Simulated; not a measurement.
Consider interstitial H in polar orthorhombic ZrO2 with all lengths changed by -1 %, charge state +1. Calculation: PBE, PAW (plane waves to 420 eV).

Settings: 96 host sites, the strained lattice (strain from the relaxed PBE one, atoms relaxed), the Γ point alone, smearing 0.01 eV, spin-restricted, no image-charge correction. Energies are static. The host's phase is taken as given; its stability against other phases was not computed. The charge state is imposed; whether it is stable for some Fermi level was not computed. Sites that were not tried may lie lower.

The step: one H atom jumps by itself; the atom moves 1.31 Å along (0.19, 0.13, -0.11) of the unit cell; the moving atom starts with neighbours O at 0.98, O at 1.93 Å and ends with O at 1.00, O at 1.74, O at 2.02 Å. On the band's own sampling the forward barrier is 0.40 eV. Harmonic modes of the moving H atom alone, all others held, come from finite differences of 0.015 Å. The saddle point's order was not checked.

Q: Which three frequencies does the atom have at the start and at the saddle point?

A: start 22.9, 26.8, 100.7 THz; saddle point 26.7i, 37.2 and 49.3 THz.

Q: What attempt frequency and zero-point change of the barrier follow from these modes alone, and what classical rate at 500 K?

A: ν = (22.9 × 26.8 × 100.7) / (37.2 × 49.3) ≈ 34 THz. The zero-point energy changes the barrier by h/2 × (86.6 − 150.3) THz = -0.132 eV. The classical rate is ν exp(−0.40/0.0431) ≈ 3e9 s⁻¹. One atom's modes give a rough prefactor, not that of the whole cell.
